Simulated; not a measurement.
**A computed series for CaIrO3: response to strain**

Start from CaIrO3 (space group Cmcm, No. 63; a = 3.173 Å, b = 9.671 Å, c = 7.247 Å). Axes: x, y, z lie along a, b, c of the conventional cell.

Strains are applied to the cell and any free atomic positions relax; under biaxial strain the out-of-plane vector relaxes too; under stress the whole cell relaxes.

All numbers come from an electronic-structure code, PBEsol, PAW, cutoff 420 eV, scalar-relativistic without spin-orbit coupling.

Notes on the quantities. pressure: mean of the normal stresses, compression positive; energy relative to the base: free energy F.

```tsv
change	pressure	energy relative to the base	volume per atom
base	0.0 GPa	0 meV/atom	11.12 Å³
biaxial strain −0.77 %, plane normal [001], relaxed out of plane	…	–	…
uniaxial strain ε_yy = −4.58 %	8.0 GPa	+18 meV/atom	10.61 Å³
uniaxial strain ε_zz = +0.29 %	-0.6 GPa	+0.1 meV/atom	11.15 Å³
uniaxial stress, 2 GPa tension along x	–	+0.4 meV/atom	11.16 Å³
```

Task: What belongs in the blanks?

Result: 
- biaxial strain −0.77 %, plane normal [001], relaxed out of plane, pressure: 1.8 GPa
- biaxial strain −0.77 %, plane normal [001], relaxed out of plane, volume per atom: 11.00 Å³

Without a gap, meshes like the base's 15×15×7 leave anisotropic stresses uncertain by several tenths of a GPa, and small strain energies with them. Stability under load was not tested beyond the relaxation. No Hubbard U is applied, and correlation can decide whether such a compound is a metal. All final runs are without spin polarisation.
